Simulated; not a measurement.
**TiC: response to strain**

The reference is TiC in the rock salt structure (space group Fm-3m, No. 225; a = 4.3327 Å; relaxed with 0.1 eV smearing). Axes: x, y, z lie along the cube axes.

Strains are applied to the cell and any free atomic positions relax; under biaxial strain the out-of-plane vector relaxes too.

Levels (PAW, earlier PAW set): PBE (420 eV, no spin-orbit coupling); PBEsol (420 eV, spin-orbit coupling left out).

The base cell above is that of PBE; each level relaxes its own structures.

Notes on the quantities. energy relative to the base: free energy F.

```csv
case,"energy relative to the base, PBE","energy relative to the base, PBEsol"
"biaxial strain +0.21 %, plane normal [001], relaxed out of plane",+0.2 meV/atom,+0.2 meV/atom
"biaxial strain −2.80 %, plane normal [110], relaxed out of plane",+29 meV/atom,+30 meV/atom
"biaxial strain −1.78 %, plane normal [111], relaxed out of plane",+11 meV/atom,+11 meV/atom
isotropic strain −5.76 %,+0.283 eV/atom,?
isotropic strain −1.24 %,+11 meV/atom,?
isotropic strain +1.33 %,+12 meV/atom,+13 meV/atom
isotropic strain +1.45 %,+14 meV/atom,?
isotropic strain +5.04 %,+156 meV/atom,?
uniaxial strain ε_xx = −0.92 %,+1.4 meV/atom,+1.5 meV/atom
uniaxial strain ε_xx = −0.83 %,+1.1 meV/atom,?
uniaxial strain ε_zz = −1.73 %,+5.2 meV/atom,?
uniaxial strain ε_zz = −0.92 %,+1.4 meV/atom,+1.5 meV/atom
```

Complete the table.


- isotropic strain −5.76 %, energy relative to the base, PBEsol: +0.294 eV/atom
- isotropic strain −1.24 %, energy relative to the base, PBEsol: +12 meV/atom
- isotropic strain +1.45 %, energy relative to the base, PBEsol: +15 meV/atom
- isotropic strain +5.04 %, energy relative to the base, PBEsol: +163 meV/atom
- uniaxial strain ε_xx = −0.83 %, energy relative to the base, PBEsol: +1.2 meV/atom
- uniaxial strain ε_zz = −1.73 %, energy relative to the base, PBEsol: +5.5 meV/atom

The two levels differ by at most about 11 meV/atom. Near ties aside, they put the cases in the same order.

No phonon test of stability was made. All final runs are without spin polarisation.
